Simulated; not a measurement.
Take NaI in the rock salt structure (space group Fm-3m, No. 225) as the base.

```
CELL_PARAMETERS angstrom
      0.00000     3.26452     3.26452
      3.26452     0.00000     3.26452
      3.26452     3.26452     0.00000
ATOMIC_POSITIONS crystal
  I  0.00000 0.00000 0.00000
  Na 0.50000 0.50000 0.50000
```

Cartesian axes are those of the cell as printed.

Level of theory: PBE, spin-orbit coupling left out.

Base values:

The valence-band top at Γ is 0.00, 0.00, 0.00 eV, the valley order is Γ 3.58 eV; X along ⟨100⟩ 4.48 eV and the volume per atom is 34.79 Å³.

It is then changed as follows: compressive biaxial strain of 1.24 % in the plane normal to [001], as in epitaxy on a mismatched substrate; the out-of-plane cell vector and the atoms relax.

**Question.** What does the calculation give for the valence-band top at Γ, valley order and volume per atom after the change?

**Answer.** The valence-band top at Γ (three highest levels, from the VBM) goes from 0.00, 0.00, 0.00 eV to 0.00, -0.02, -0.02 eV; the valley order (the lowest conduction-band minima on the path, energy above the VBM, named in the base's zone) changes from Γ 3.58 eV; X along ⟨100⟩ 4.48 eV to Γ 3.61 eV; X along [100] 4.47 eV; X along [001] 4.50 eV; L along [1-1-1] 5.08 eV; the volume per atom falls by 0.62 Å³ (34.79 Å³ → 34.17 Å³).

Spin-orbit coupling, missing from the scalar runs, can matter with I. The levels and masses belong to the bands next to the band gap. No phonon test of stability was made.
